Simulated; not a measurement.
Consider this model of liquid or glassy (it is in mid-quench) silicon (Si72). The frame is taken from the quench, at a set temperature of 855 K (mean kinetic temperature of the ramp that ends there 900 K), run with the CHGNet potential and a short-range wall. The volume is set by the preparation, not predicted. It is a model cell: composition and starting density were chosen by hand, and all elements were melted together. Levels lie close to the Fermi energy in this frame, and no moments were tried. The stretch lasted under a few ps.

```yaml
crystal:
  lattice:
    - [11.28568, 0.00000, 0.00000]
    - [0.00000, 11.28568, 0.00000]
    - [0.00000, 0.00000, 11.28568]
  atoms:
    - { symbol: Si, position: [0.68461, 0.21222, 0.46121] }
    - { symbol: Si, position: [0.54625, 0.02519, 0.90001] }
    - { symbol: Si, position: [0.52908, 0.79410, 0.92523] }
    - { symbol: Si, position: [0.87318, 0.07210, 0.96823] }
    - { symbol: Si, position: [0.47343, 0.56319, 0.30034] }
    - { symbol: Si, position: [0.11574, 0.44802, 0.01486] }
    - { symbol: Si, position: [0.65004, 0.47079, 0.08970] }
    - { symbol: Si, position: [0.96798, 0.83449, 0.69226] }
    - { symbol: Si, position: [0.10911, 0.48215, 0.36752] }
    - { symbol: Si, position: [0.63877, 0.73195, 0.65922] }
    - { symbol: Si, position: [0.80527, 0.81324, 0.91580] }
    - { symbol: Si, position: [0.40842, 0.46412, 0.80808] }
    - { symbol: Si, position: [0.86171, 0.24905, 0.35640] }
    - { symbol: Si, position: [0.42865, 0.97791, 0.52488] }
    - { symbol: Si, position: [0.72547, 0.08354, 0.81933] }
    - { symbol: Si, position: [0.80353, 0.59545, 0.21414] }
    - { symbol: Si, position: [0.20359, 0.75479, 0.86260] }
    - { symbol: Si, position: [0.35452, 0.34421, 0.45514] }
    - { symbol: Si, position: [0.69313, 0.76831, 0.14980] }
    - { symbol: Si, position: [0.77224, 0.89361, 0.73311] }
    - { symbol: Si, position: [0.98978, 0.69375, 0.86679] }
    - { symbol: Si, position: [0.49379, 0.91496, 0.11145] }
    - { symbol: Si, position: [0.94004, 0.50144, 0.77663] }
    - { symbol: Si, position: [0.49352, 0.09254, 0.21895] }
    - { symbol: Si, position: [0.61609, 0.21368, 0.66970] }
    - { symbol: Si, position: [0.27071, 0.83139, 0.66748] }
    - { symbol: Si, position: [0.41283, 0.25981, 0.89107] }
    - { symbol: Si, position: [0.11657, 0.24459, 0.05770] }
    - { symbol: Si, position: [0.28016, 0.88311, 0.13360] }
    - { symbol: Si, position: [0.88131, 0.46284, 0.35042] }
    - { symbol: Si, position: [0.48300, 0.87346, 0.69040] }
    - { symbol: Si, position: [0.58976, 0.38851, 0.36298] }
    - { symbol: Si, position: [0.74255, 0.96696, 0.11703] }
    - { symbol: Si, position: [0.58561, 0.03147, 0.38622] }
    - { symbol: Si, position: [0.29773, 0.06056, 0.94351] }
    - { symbol: Si, position: [0.95151, 0.88151, 0.05989] }
    - { symbol: Si, position: [0.66726, 0.77746, 0.44311] }
    - { symbol: Si, position: [0.68797, 0.25668, 0.98547] }
    - { symbol: Si, position: [0.27094, 0.18072, 0.75800] }
    - { symbol: Si, position: [0.94443, 0.98581, 0.25790] }
    - { symbol: Si, position: [0.07068, 0.81589, 0.39896] }
    - { symbol: Si, position: [0.77597, 0.92728, 0.32179] }
    - { symbol: Si, position: [0.52026, 0.57380, 0.49826] }
    - { symbol: Si, position: [0.69399, 0.63382, 0.92767] }
    - { symbol: Si, position: [0.97916, 0.68463, 0.56618] }
    - { symbol: Si, position: [0.84844, 0.33186, 0.88137] }
    - { symbol: Si, position: [0.92417, 0.29861, 0.07227] }
    - { symbol: Si, position: [0.14827, 0.34722, 0.50871] }
    - { symbol: Si, position: [0.00032, 0.21306, 0.69987] }
    - { symbol: Si, position: [0.09351, 0.11328, 0.88147] }
    - { symbol: Si, position: [0.50904, 0.76506, 0.29352] }
    - { symbol: Si, position: [0.13958, 0.92661, 0.98823] }
    - { symbol: Si, position: [0.10664, 0.94387, 0.56288] }
    - { symbol: Si, position: [0.36571, 0.64595, 0.91726] }
    - { symbol: Si, position: [0.31676, 0.35887, 0.07429] }
    - { symbol: Si, position: [0.34910, 0.50393, 0.60737] }
    - { symbol: Si, position: [0.85387, 0.51940, 0.57541] }
    - { symbol: Si, position: [0.01894, 0.17055, 0.50001] }
    - { symbol: Si, position: [0.71094, 0.52865, 0.73892] }
    - { symbol: Si, position: [0.99650, 0.67244, 0.08132] }
    - { symbol: Si, position: [0.79284, 0.17299, 0.17714] }
    - { symbol: Si, position: [0.85849, 0.73036, 0.36960] }
    - { symbol: Si, position: [0.80554, 0.31686, 0.66281] }
    - { symbol: Si, position: [0.11822, 0.01751, 0.37317] }
    - { symbol: Si, position: [0.26205, 0.62273, 0.36413] }
    - { symbol: Si, position: [0.15125, 0.35797, 0.72412] }
    - { symbol: Si, position: [0.15606, 0.72449, 0.22217] }
    - { symbol: Si, position: [0.43549, 0.19435, 0.58490] }
    - { symbol: Si, position: [0.21303, 0.65721, 0.58804] }
    - { symbol: Si, position: [0.34134, 0.57096, 0.11751] }
    - { symbol: Si, position: [0.41562, 0.29316, 0.25408] }
    - { symbol: Si, position: [0.59044, 0.35916, 0.81305] }
```

The numbers are results of PBE, scalar-relativistic without spin-orbit coupling (plane waves to 420 eV, PAW), not measurements. Sampling: one k-point at (1/4, 1/4, 1/4); Fermi-Dirac width 0.1 eV; no spin polarisation. One k-point is coarse where levels lie close to the Fermi energy, as here: forces can move by some tenths of an eV/Å on a denser mesh.

Question: What static pressure (without the ions' kinetic part) does the frame have on this sampling and cutoff?

Answer: -1.75 GPa

Question: List the forces that the calculation returns.

Answer: 
```csv
atom,Fx,Fy,Fz
Si1,-0.53,0.04,0.02
Si2,-1.54,-0.56,0.29
Si3,0.21,-0.63,-0.08
Si4,0.72,0.28,0.33
Si5,-1.08,0.01,-1.67
Si6,0.05,0.62,-0.18
Si7,0.30,0.45,-0.22
Si8,-0.02,1.44,0.85
Si9,-1.39,0.38,-0.67
Si10,0.12,0.26,-0.51
Si11,0.35,-0.75,0.68
Si12,-0.61,0.34,-0.34
Si13,0.44,0.20,0.90
Si14,0.39,1.03,-0.76
Si15,-0.13,0.06,-1.25
Si16,0.54,-0.21,-1.61
Si17,-1.48,0.91,-0.64
Si18,-0.08,-0.48,0.46
Si19,-1.04,-0.63,0.14
Si20,-0.55,0.06,-0.72
Si21,0.94,-0.46,-0.34
Si22,-0.15,-0.47,-0.19
Si23,0.43,0.13,0.44
Si24,-0.18,0.72,-0.51
Si25,1.03,-0.57,0.36
Si26,0.21,1.01,0.71
Si27,-0.29,-0.05,1.39
Si28,1.70,-0.85,-0.17
Si29,-0.10,0.04,0.69
Si30,1.01,-0.47,0.96
Si31,-0.16,-0.31,1.13
Si32,-0.17,-0.17,-0.34
Si33,-0.69,0.74,-0.79
Si34,0.80,-0.01,1.15
Si35,1.45,0.88,0.02
Si36,-0.53,0.17,0.48
Si37,-0.98,-0.59,0.67
Si38,-1.27,0.66,0.57
Si39,0.22,0.09,-0.78
Si40,2.09,1.08,-0.93
Si41,-0.70,-0.81,-0.50
Si42,-2.46,-0.37,0.99
Si43,0.60,-0.13,0.86
Si44,-0.58,0.24,0.63
Si45,1.21,-0.78,-1.05
Si46,0.63,0.66,-0.74
Si47,-0.25,0.37,0.10
Si48,0.16,-1.20,0.67
Si49,-0.76,-0.17,0.77
Si50,-0.82,0.24,-0.24
Si51,0.98,0.83,-0.14
Si52,0.22,-0.73,-0.93
Si53,0.51,-0.39,2.10
Si54,0.96,-0.28,0.61
Si55,0.15,-0.30,-0.21
Si56,0.55,-0.45,0.14
Si57,-0.32,-0.90,-0.25
Si58,0.23,-0.03,-1.21
Si59,-0.13,0.79,-0.01
Si60,-0.34,-0.75,1.05
Si61,-0.25,-0.44,-0.24
Si62,0.33,-0.05,0.31
Si63,0.88,-0.10,-0.17
Si64,0.63,1.24,-0.79
Si65,0.43,-0.19,0.75
Si66,-0.11,0.60,0.23
Si67,0.29,0.36,-0.88
Si68,-1.75,-1.24,-0.17
Si69,-1.05,-0.65,-1.54
Si70,-0.14,-0.39,-0.05
Si71,0.49,-0.13,0.15
Si72,0.38,0.73,0.19
```
(forces in eV/Å)
